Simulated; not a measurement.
# How the band gap of BaScO2F (P4/mmm, No. 123, 5 atoms in the cell; start mp-1227813) moves with the method

No measured value is used here.

```
level (code)                                      value (eV)
-------------------------------------------  ---------------
LDA                                            3.06
PBEsol+SOC                          3.12 (indirect)
r²SCAN+SOC                          3.67 (indirect)
dielectric-dependent PBEsol hybrid                …
HSE06+SOC                           4.88 (indirect)
PBE0                                           5.65
r²SCAN0                                           …
```

Task: Complete the blanks.

Result: 
- dielectric-dependent PBEsol hybrid, value (eV): 5.45
- r²SCAN0, value (eV): 6.01

Computed values are for a static lattice. Levels without +SOC have no spin–orbit coupling; where heavier elements are present it shifts gaps, mostly down, and can invert bands.  The dielectric-dependent PBEsol hybrid took an exact-exchange fraction of 0.236 (1/ε∞ as computed). Values are at the PBEsol cell. Cutoffs and k meshes differ between the levels. The program's density-functional and Hartree–Fock values are scalar-relativistic unless marked +SOC, with PAW data made under PBE.

A start named mp-… is a Materials Project structure, which need not be a measured phase.
